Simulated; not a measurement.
## A computed series for CsSnI3: pressure series

Base system: CsSnI₃ in the cubic perovskite structure (space group Pm-3m, No. 221).

```cif
data_CsI3Sn
_chemical_formula_sum 'Cs1 Sn1 I3'
_space_group_name_H-M_alt 'P 1'
_space_group_IT_number 1
_cell_length_a 6.27133
_cell_length_b 6.27133
_cell_length_c 6.27133
_cell_angle_alpha 90.000
_cell_angle_beta 90.000
_cell_angle_gamma 90.000
loop_
_space_group_symop_operation_xyz
  'x, y, z'
loop_
_atom_site_label
_atom_site_type_symbol
_atom_site_fract_x
_atom_site_fract_y
_atom_site_fract_z
_atom_site_occupancy
Cs1 Cs 0.00000 0.00000 0.00000 1
Sn1 Sn 0.50000 0.50000 0.50000 1
I1 I 0.00000 0.50000 0.50000 1
I2 I 0.50000 0.50000 0.00000 1
I3 I 0.50000 0.00000 0.50000 1
```

Cell and atoms are relaxed at each pressure.

Levels (PAW): PBE (420 eV, without spin-orbit coupling); r2SCAN (500 eV, no spin-orbit coupling).

The base cell above is that of PBE; each level relaxes its own structures.

```tsv
case	band gap, PBE	band gap, r2SCAN
pressure −2 GPa	1.15 eV	1.14 eV
pressure −1 GPa	0.78 eV	0.76 eV
pressure 3 GPa	zero	___
pressure 7 GPa	zero	zero
pressure 15 GPa	zero	___
pressure 30 GPa	zero	zero
pressure 50 GPa	zero	___
pressure 75 GPa	zero	zero
pressure 100 GPa	zero	___
```

**Question.** Complete the table.

**Answer.** 
- pressure 3 GPa, band gap, r2SCAN: zero
- pressure 15 GPa, band gap, r2SCAN: zero
- pressure 50 GPa, band gap, r2SCAN: zero
- pressure 100 GPa, band gap, r2SCAN: zero

The two levels differ by at most about 0.02 eV. They put the cases in the same order.

A case with no gap was solved on a k-mesh chosen for an insulator, which is coarse for it. Spin-orbit coupling, missing from the scalar runs, can matter with I. Load acts through the strain it causes; cell and atoms are relaxed under it. Stability against distortions was not tested. Competing high-pressure phases were not computed. The final runs are not spin-polarised. Many cubic perovskites are stable only at high temperature; tilts and polar distortions were not tested. A zero or small gap of CsSnI3 under pressure 3 GPa, CsSnI3 under pressure 7 GPa, CsSnI3 under pressure 15 GPa and CsSnI3 under pressure 30 GPa can be the functional's error rather than a property of the material.
